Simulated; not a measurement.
For HfNi (Cmcm, No. 63; cell taken from a computed entry), PBEsol (PAW) gives:

- bulk modulus B0 = 164 GPa

Q: What does r²SCAN (plane waves, PAW) give for the bulk modulus?

A: 
- bulk modulus: 162 GPa (stays essentially unchanged)

Unless a cell is named, each level is at its own relaxed cell (PBEsol 15.72, r²SCAN 15.99 Å³/atom).

Levels without +SOC leave out spin–orbit coupling, which shifts energies and cells of such heavy elements.

The crystal itself was run without spin with PBEsol, r²SCAN; a magnetic state was not tried in these runs.

Caveats: the bulk modulus is −V dP/dV from two relaxed cells at ±2 % in volume (PBEsol, r²SCAN); the relaxation could not lower the start's symmetry, so the cell can be a saddle point above a distorted one (PBEsol, r²SCAN). The program's density-functional and Hartree–Fock values are scalar-relativistic unless marked +SOC, with PAW data made under PBE.
